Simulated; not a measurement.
Subject: the energy change on adding 2 H to slab B from H2 (gas). Reaction: cell B + H2 (gas) → cell A. The sign is products less reactants.

Cell A: a slab of TiC (rock salt, Fm-3m) cut along (111), 7 atoms, hexagonal cell of 3.06 Å (8.1 Å²), symmetry P-3m1, 6.7 Å thick under 16 Å of vacuum, in-plane vectors held at the crystal's; planes from bottom to top: H | Ti | C | Ti | C | Ti | H; added, foreign or displaced atoms, above the top plane and below the bottom plane: two times H bound to 3 Ti at 2.03 Å; against B it holds 2 H more, on a cell with one atom a plane; spin state with PBE: run without spin, k-point mesh 11×11×1.
```xyz
7
Lattice="3.0638 0.0000 0.0000 -1.5319 2.6534 0.0000 0.0000 0.0000 22.8837" Properties=species:S:1:pos:R:3 pbc="T T T"
Ti     0.0000     0.0000     9.0736
C      0.0000     1.7689    10.1587
Ti     1.5319     0.8845    11.4419
C      0.0000     0.0000    12.7250
Ti     0.0000     1.7689    13.8101
H      1.5319     0.8845    14.8118
H      1.5319     0.8845     8.0719
```

Cell B: a slab of TiC (rock salt, Fm-3m) cut along (111), 5 atoms, hexagonal cell of 3.06 Å (8.1 Å²), symmetry P-3m1, 4.7 Å thick under 16 Å of vacuum, in-plane vectors held at the crystal's; planes from bottom to top: Ti | C | Ti | C | Ti; all atoms within 0.5 Å of the crystal's sites, so no reconstruction; spin state with PBE: run without spin, k-point mesh 11×11×1.
```
CELL_PARAMETERS angstrom
      3.06385     0.00000     0.00000
     -1.53192     2.65337     0.00000
      0.00000     0.00000    20.85441
ATOMIC_POSITIONS crystal
  Ti 0.00000 0.00000 0.38786
  C  0.33333 0.66667 0.43684
  Ti 0.66667 0.33333 0.50000
  C  0.00000 0.00000 0.56316
  Ti 0.33333 0.66667 0.61214
```

Reference: an isolated H2 molecule (singlet) in a box of 11 × 11 × 13 Å.

Computed with an electronic-structure code (plane waves, PAW), the program's default PAW set, cutoff 420 eV, 500 eV for r2SCAN. The structures are at rest with PBE, within the held lattices; other levels are single points on them. Neutral cells; Fermi-Dirac smearing of at most 0.05 eV in the solids, energies taken to zero width. The lattices are those relaxed with PBE, so at other levels the solids can be strained, which adds to the spread. A dispersion term (D3(BJ), or D4 for r2SCAN) was computed beside these levels and is taken off wherever the name lacks it. Static lattices, no vibrational contributions. The structures are the rest points that the relaxations reached, not proven lowest. Values are for these cell sizes. Magnetic states weren't tried; the bare Ti-terminated slab B may have one that lies lower, which would make the value less negative, by an amount that can differ between functionals. Cell A has symmetry P-3m1 and got no random move, so less symmetric positions, which may lie lower, weren't tried.

Problem. Predict the value from PBE.

Solution. -2.54 eV, for cell B + H2 (gas) → cell A.

Problem. How does the value move with the functional?

Solution. 
| Method | value (eV) | less PBE |
|---|---|---|
| r2SCAN | -2.83 | -0.29 |

The levels span 0.29 eV, from r2SCAN (-2.83) to PBE (-2.54).

The program is a quantum-chemistry and plane-wave code.
